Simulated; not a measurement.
# A short convergence ladder for LaAlO3 (P4mm, 5 atoms in the cell)

```xyz
5
Lattice="3.8291 0.0000 0.0000 0.0000 3.8291 0.0000 0.0000 0.0000 3.8291" Properties=species:S:1:pos:R:3 pbc="T T T"
La     0.0000     0.0000     0.0500
Al     1.9145     1.9145     1.9145
O      1.9145     0.0000     1.9145
O      0.0000     1.9145     1.9145
O      1.9145     1.9145     0.0000
```

Base method: PBE (plane waves, PAW).

Base settings: basis.ecutwfc = 420 eV; kpoints.mp_grid.grid = 7 7 7; hamiltonian.xc = pbe; hamiltonian.pseudopotentials = {kind: paw} (the program's default PAW files); scf.occupations.method = fermi_dirac; scf.occupations.width = 0.02 eV.

**The width of Fermi-Dirac smearing**

The mesh stays at the base's, so the ladder's end is converged at best in this setting alone.

Only quantities that move along the ladder and can be compared are tabulated.

| scf.occupations.width | free energy less the last step's (meV/atom) | pressure (GPa) | largest difference of a force vector from the last step's (eV/Å) | gap on the mesh (eV) |
|---|---|---|---|---|
| 1 eV | -206.14 | 4.06 | 0.085 | 4.088 |
| 0.5 eV | -11.15 | -1.54 | 0.013 | 3.630 |
| 0.2 eV | 0.00 | -2.33 | 0.000 | 3.561 |
| 0.1 eV | 0.00 | -2.33 | 0.000 | 3.561 |

Widest scf.occupations.width that holds the free energy within 5 meV/atom of the last step, with all finer ones: 0.2 eV; the step before is off by 11 meV/atom.

Widest scf.occupations.width that holds the pressure within 1 GPa of the last step, with all finer ones: 0.5 eV; the step before is off by 6.4 GPa.

Widest scf.occupations.width that holds the forces within 0.005 eV/Å of the last step, with all finer ones: 0.2 eV; the step before is off by 0.013 eV/Å.

On the base run: the starting cell has typed, rounded lattice constants, without a prior relaxation at this level. Its lattice was rescaled by up to half a per cent. One atom was moved a little off its site on purpose. The program's pressure includes its estimate of the finite-basis (Pulay) stress. Another mesh or the band path of this cell gives a smaller gap, so this value is not converged in the mesh.

Keys are those of the program.
